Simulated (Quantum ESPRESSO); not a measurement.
# Quick settings and what they miss: MoWO₆ (Cm, 8 atoms in the cell)

Self-consistent single point.

```
MoWO6
1.0
    2.78721    -2.76239     0.00000
    2.78721     2.76239     0.00000
   -0.00108     0.00000     7.43177
Mo W O
1 1 6
Direct
  0.92458   0.92458   0.74293
  0.06525   0.06525   0.24286
  0.51981   0.02493   0.24118
  0.02493   0.51981   0.24118
  0.48581   0.97451   0.74131
  0.97451   0.48581   0.74131
  0.00323   0.00323   0.49337
  0.00188   0.00188   0.98987
```

Method of the run: LDA (PZ), GBRV 1.5 ultrasoft (LDA) pseudopotentials (plane waves; Quantum ESPRESSO).

Base settings: ecutwfc = 40 Ry; ecutrho = 320 Ry; occupations = fixed; potentials = {Mo: mo_lda_v1.uspp.F.UPF, W: w_lda_v1.2.uspp.F.UPF, O: o_lda_v1.2.uspp.F.UPF}; K_POINTS = automatic 5 5 3 0 0 0; nbnd = 38; conv_thr = 1e-09 Ry.

Tight run (finer mesh or higher cutoff; not a proven limit): ecutwfc: 40 Ry → 56 Ry; ecutrho: 320 Ry → 448 Ry; conv_thr: 1e-09 Ry → 7.3e-11 Ry; K_POINTS: automatic 5 5 3 0 0 0 → automatic 7 7 5 0 0 0. It gave top of the valence band (on the code's own zero) 4.94 eV; gap on the k-point mesh 1.42 eV; pressure -6.58 GPa; largest force (vector length) 0.484 eV/Å.

Quick runs, as changes from the base:
- A: the base itself
- B: ecutwfc: 40 Ry → 24 Ry; ecutrho: 320 Ry → 192 Ry; K_POINTS: automatic 5 5 3 0 0 0 → automatic 3 3 3 1 1 1
- C: ecutwfc: 40 Ry → 24 Ry; ecutrho: 320 Ry → 192 Ry; conv_thr: 1e-09 Ry → 7.3e-05 Ry; K_POINTS: automatic 5 5 3 0 0 0 → automatic 1 1 1 1 1 1
- D: ecutwfc: 40 Ry → 38 Ry; ecutrho: 320 Ry → 304 Ry; occupations: fixed → smearing; nbnd: 38 → default; pseudopotentials: {Mo: mo_lda_v1.uspp.F.UPF, W: w_lda_v1.2.uspp.F.UPF, O: o_lda_v1.2.uspp.F.UPF} → {Mo: Mo_ONCV_PBE-1.0.oncvpsp.upf, W: W_pbe_v1.2.uspp.F.UPF, O: O.pbe-n-kjpaw_psl.0.1.UPF}; K_POINTS: automatic 5 5 3 0 0 0 → automatic 2 2 2 1 1 1; smearing: default → mp; degauss: default → 0.0147 Ry; and 1 further keys [PBEsol]

Dashes: time of B, C, under 30 s; pressure of C, not trusted under this conv_thr with d or f elements; energy of D, another energy zero.

Gaps are read on each run's own mesh, which may miss the band edges.

† marks runs with another functional, U, potentials or spin treatment: their distance from the tight run is not a convergence error alone.

The count of work is k-points × plane waves × bands × iterations; it is no time. Core times come from one kind of shared machine and are given to one figure; runs under 30 s give none.

The starting cell comes from a database of computed structures (which also holds hypothetical and non-ambient phases and stackings), without a prior relaxation at this level. Its lattice was rescaled by a random factor within 2.5 % of one. Spin-orbit coupling is off. In the base run, with a pressure of about -7 GPa the cell is away from its equilibrium volume at this level.

| run | energy less tight (meV/atom) | pressure less tight (GPa) | largest miss in a force vector (eV/Å) | gap on the mesh less tight (eV) | count of work / tight | core time / tight (rough) |
|---|---|---|---|---|---|---|
| A | 19.6 | -0.38 | 0.021 | 0.048 | 0.19 | 0.4 |
| B | 795.1 | -42.50 | 0.377 | 0.684 | 0.037 | – |
| C | -567.6 | – | 9.997 | 2.414 | 0.0024 | – |
| D† | – | -2.88 | 1.464 | 1.922 | 0.023 | 0.2 |

Among the runs at the tight run's level, the energy misses run from 19.6 to 795.1 meV/atom.

Left out of this page: 2 runs of the series outside the window shown, repeating another row's setting, or not comparable.
